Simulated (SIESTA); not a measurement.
SIESTA run on Y6FeSb2 (P-62m, 9 atoms in the cell): self-consistent single point

Method of the run: LDA PW92, numerical atomic orbitals DZP, PseudoDojo LDA standard norm-conserving potentials (rewritten from UPF to PSML) in SIESTA.

The input file:

```
# files in the folder: Y.psml Fe.psml Sb.psml (PseudoDojo LDA standard)
SystemName  Y6FeSb2
SystemLabel siesta

NumberOfAtoms                9
NumberOfSpecies              3
%block ChemicalSpeciesLabel
  1 39 Y
  2 26 Fe
  3 51 Sb
%endblock ChemicalSpeciesLabel
LatticeConstant              1.0 Bohr
%block LatticeVectors
    15.560023807    0.000000000    0.000000000
    -7.780011904   13.475376213    0.000000000
     0.000000000    0.000000000    7.843610636
%endblock LatticeVectors
AtomicCoordinatesFormat      ScaledCartesian
%block AtomicCoordinatesAndAtomicSpecies
    -5.961278521   10.325237515    0.000000000  1
    11.922557042    0.000000000    0.000000000  1
     1.818733383    3.150138697    0.000000000  1
     4.681933364    8.109346651    3.921805318  1
    -3.098078540    5.366029562    3.921805318  1
     6.196157080    0.000000000    3.921805318  1
     0.000000000    0.000000000    3.921805318  2
     7.780019684    4.491787579    0.000000000  3
    -0.000007780    8.983588633    0.000000000  3
%endblock AtomicCoordinatesAndAtomicSpecies

XC.functional                LDA
XC.authors                   PW92
PAO.BasisSize                DZP
PAO.EnergyShift              0.005 Ry
MeshCutoff                   400 Ry
%block kgrid.MonkhorstPack
    4   0   0  0.0
    0   4   0  0.0
    0   0   7  0.0
%endblock kgrid.MonkhorstPack
OccupationFunction           FD
ElectronicTemperature        136.0 meV
Spin                         polarized
%block DM.InitSpin
  1 +0.00
  2 +0.00
  3 +0.00
  4 +0.00
  5 +0.00
  6 +0.00
  7 +4.00
  8 +0.00
  9 +0.00
%endblock DM.InitSpin

MaxSCFIterations             150
SCF.Mixer.Method             Broyden
SCF.Mixer.Weight             0.1
SCF.Mixer.History            8
SCF.DM.Tolerance             1.0E-04
Diag.ParallelOverK           true
WriteForces                  true
Charge.Mulliken              end
```

Output (repeated stretches shortened):

```
reinit: Reading from file input.fdf

reinit: System Name: Y6FeSb2
reinit: System Label: siesta

NOTE on units for spin output:
{S} is the spin magnetic moment, in units of the Bohr magneton,
assuming a g-factor for the electron spin of exactly 2.
The spin magnetic moment is then numerically equal to the charge inbalance,
in units of electrons, between the spin-up and -down channels.

coor:   Atomic-coordinates input format  =     Cartesian coordinates
coor:                                          (in units of alat)

siesta: Atomic coordinates (Bohr) and species
siesta:     -5.96128  10.32524   0.00000  1        1
siesta:     11.92256   0.00000   0.00000  1        2
siesta:      1.81873   3.15014   0.00000  1        3
siesta:      4.68193   8.10935   3.92181  1        4
siesta:     -3.09808   5.36603   3.92181  1        5
siesta:      6.19616   0.00000   3.92181  1        6
siesta:      0.00000   0.00000   3.92181  2        7
siesta:      7.78002   4.49179   0.00000  3        8
siesta:     -0.00001   8.98359   0.00000  3        9

siesta: System type = bulk

initatomlists: Number of atoms, orbitals, and projectors:      9   169   162

siesta: ******************** Simulation parameters ****************************
redata: Spin configuration                          = collinear
redata: Time-Reversal Symmetry                      = T
redata: Number of Atomic Species                    =        3
redata: Mesh Cutoff                                 =   400.0000 Ry
redata: Net charge of the system                    =     0.0000 |e|
redata: Min. number of SCF Iter                     =        0
redata: Max. number of SCF Iter                     =      150
redata: SCF convergence failure will abort job
redata: SCF mix quantity                            = Hamiltonian
redata: Mix DM or H after convergence               =   F
redata: Recompute H after scf cycle                 =   F
   [... lines left out ...]
diag: Used triangular part                          = Lower
diag: Absolute tolerance                            =  0.100E-15
diag: Orthogonalization factor                      =  0.100E-05
diag: Memory factor                                 =  1.0000

superc: Internal auxiliary supercell:     5 x     5 x     5  =     125
superc: Number of atoms, orbitals, and projectors:   1125  21125  20250

                        Single-point calculation

superc: Internal auxiliary supercell:     5 x     5 x     5  =     125
superc: Number of atoms, orbitals, and projectors:   1125  21125  20250

outcell: Unit cell vectors (Ang):
        8.234010    0.000000    0.000000
       -4.117005    7.130862    0.000000
        0.000000    0.000000    4.150660

outcell: Cell vector modules (Ang)   :    8.234010    8.234010    4.150660
outcell: Cell angles (23,13,12) (deg):     90.0000     90.0000    120.0000
outcell: Cell volume (Ang**3)        :    243.7084
new_DM -- step:     1
Initializing Density Matrix...

Attempting to read DM from file... Failed...
DM filled with atomic data (user-defined):

InitMesh: MESH = 90 x 90 x 50 = 405000
InitMesh: Mesh cutoff (required, used) =   400.000   401.058 Ry

stepf: Fermi-Dirac step function
        iscf     Eharris(eV)        E_KS(eV)     FreeEng(eV)     dDmax    Ef(eV) dHmax(eV)
   scf:    1   -14946.605526   -15005.379052   -15005.965848  0.836011 -5.030323 20.639244
     spin moment: {S} , |S| = {        0.0        0.0    1.88798 }     1.88798
   scf:    2   -14985.174425   -15007.921920   -15008.474493  0.421271 -5.137450 16.915214
     spin moment: {S} , |S| = {        0.0        0.0    1.25060 }     1.25060
   scf:    3   -15015.702667   -15015.111729   -15015.679872  0.215927 -5.080926  2.372638
     spin moment: {S} , |S| = {        0.0        0.0    1.57718 }     1.57718
   scf:    4   -15016.289753   -15016.049394   -15016.623272  0.052653 -5.109524  1.900399
     spin moment: {S} , |S| = {        0.0        0.0    1.45585 }     1.45585
   scf:    5   -15012.210546   -15015.066714   -15015.649037  0.108339 -5.184794  8.120551
     spin moment: {S} , |S| = {        0.0        0.0    1.38609 }     1.38609
   scf:    6   -15006.039459   -15014.037060   -15014.619593  0.189462 -5.257667 11.407812
   [... lines left out ...]
   scf:   19   -15016.542979   -15016.542867   -15017.116343  0.006142 -5.223559  0.016364
     spin moment: {S} , |S| = {        0.0        0.0    0.45994 }     0.45994
   scf:   20   -15016.542476   -15016.542636   -15017.116363  0.002299 -5.223866  0.003837
     spin moment: {S} , |S| = {        0.0        0.0    0.46035 }     0.46035
   scf:   21   -15016.542453   -15016.542543   -15017.116368  0.000546 -5.224006  0.009528
     spin moment: {S} , |S| = {        0.0        0.0    0.46480 }     0.46480
   scf:   22   -15016.542521   -15016.542530   -15017.116375  0.000448 -5.224073  0.011380
     spin moment: {S} , |S| = {        0.0        0.0    0.47161 }     0.47161
   scf:   23   -15016.542614   -15016.542571   -15017.116379  0.000683 -5.224049  0.000904
     spin moment: {S} , |S| = {        0.0        0.0    0.47437 }     0.47437
   scf:   24   -15016.542563   -15016.542567   -15017.116381  0.000095 -5.224062  0.000912
     spin moment: {S} , |S| = {        0.0        0.0    0.47649 }     0.47649
SCF Convergence by DM+H criterion
max |DM_out - DM_in|         :     0.0000946253
max |H_out - H_in|      (eV) :     0.0009118249
SCF cycle converged after 24 iterations

Using DM_out to compute the final energy and forces

siesta: E_KS(eV) =           -15016.5426

siesta: E_KS - E_eggbox =    -15016.5426

siesta: Atomic forces (eV/Ang):
     1   -0.039208    0.067897    0.000000
     2    0.078405   -0.000007    0.000000
     3   -0.039198   -0.067893    0.000000
     4   -0.015485   -0.026821   -0.000000
     5   -0.015481    0.026819   -0.000000
     6    0.030967    0.000003   -0.000000
     7   -0.000000    0.000001   -0.000000
     8   -0.000018    0.000012    0.000000
     9    0.000019   -0.000011    0.000000
   Tot   -0.000000    0.000000    0.000000
   Max    0.078405
   Res    0.028099    sqrt( Sum f_i^2 / 3N )
   Max    0.078405    constrained

Stress tensor Voigt[x,y,z,yz,xz,xy] (kbar):       46.33       46.33       52.37        0.00        0.00        0.00
(Free)E + p*V (eV/cell)   -15024.4700
Target enthalpy (eV/cell)   -15017.1164

siesta: Program's energy decomposition (eV):
siesta: Ebs     =     -3061.541204
siesta: Eions   =     21456.133174
siesta: Ena     =      3532.341748
siesta: Ekin    =      6320.061104
siesta: Enl     =      -538.723475
siesta: Eso     =         0.000000
siesta: Edftu   =         0.000000
siesta: DEna    =       109.789618
siesta: DUscf   =         1.759980
siesta: DUext   =         0.000000
siesta: Ex      =     -2714.808060
siesta: Ec      =      -270.830307
siesta: Exc     =     -2985.638367
siesta: Eharris =    -15016.542563
siesta: Etot    =    -15016.542567
siesta: FreeEng =    -15017.116381

siesta: Atomic forces (eV/Ang):
siesta:      1   -0.039208    0.067897    0.000000
siesta:      2    0.078405   -0.000007    0.000000
siesta:      3   -0.039198   -0.067893    0.000000
siesta:      4   -0.015485   -0.026821   -0.000000
siesta:      5   -0.015481    0.026819   -0.000000
siesta:      6    0.030967    0.000003   -0.000000
siesta:      7   -0.000000    0.000001   -0.000000
siesta:      8   -0.000018    0.000012    0.000000
   [... lines left out ...]
siesta: Cell volume =        243.708447 Ang**3
siesta:         -48.34378084        -50.28960116  kBar
   [... lines left out ...]
               3dz2    3dxz    3dx2-y2
   7  7.155   0.950  -0.094   0.124   1.004   1.002   1.004   0.139   0.131
              0.139   0.555   0.710   0.607   0.710   0.555  -0.061  -0.090

             -0.080  -0.090  -0.061

Species: Sb
Atom  Qatom  Qorb
               5s      5s      5py     5pz     5px     5py     5pz     5px
               4dxy    4dyz    4dz2    4dxz    4dx2-y2 5dxy    5dyz    5dz2
               5dxz    5dx2-y2
   8  7.752   0.747   0.061   0.484   0.556   0.484   0.073   0.035   0.073
              1.001   1.002   1.001   1.002   1.001   0.049   0.048   0.040

              0.048   0.049
   9  7.752   0.747   0.061   0.484   0.556   0.484   0.073   0.035   0.073
              1.001   1.002   1.001   1.002   1.001   0.049   0.048   0.040

              0.048   0.049

mulliken: Qtot =       55.762

Mulliken Atomic Populations:
Atom #   charge [q] valence [e]      Sz [e]  Species
     1    -0.121589   11.121589   -0.173538  Y
     2    -0.121589   11.121589   -0.173538  Y
     3    -0.121591   11.121591   -0.173538  Y
     4     0.297347   10.702653   -0.070375  Y
     5     0.297352   10.702648   -0.070375  Y
     6     0.297352   10.702648   -0.070375  Y
     7     0.492768   15.507232    1.197872  Fe
     8    -0.510025   15.510025    0.005180  Sb
     9    -0.510025   15.510025    0.005180  Sb
 Total    -0.000000                0.476491
```

The run converged in 24 iterations.

The starting cell comes from a database of computed structures (which also holds hypothetical and non-ambient phases and stackings), without a prior relaxation at this level. With one Fe atom in the cell, the Fe moments can only be parallel to each other; the Y atoms carry small moments opposite to them. Values carry the incompleteness of an atom-centred basis. With a pressure of about -5 GPa the cell is away from its equilibrium volume at this level.

Cost on one core of a shared machine: roughly 4 min.
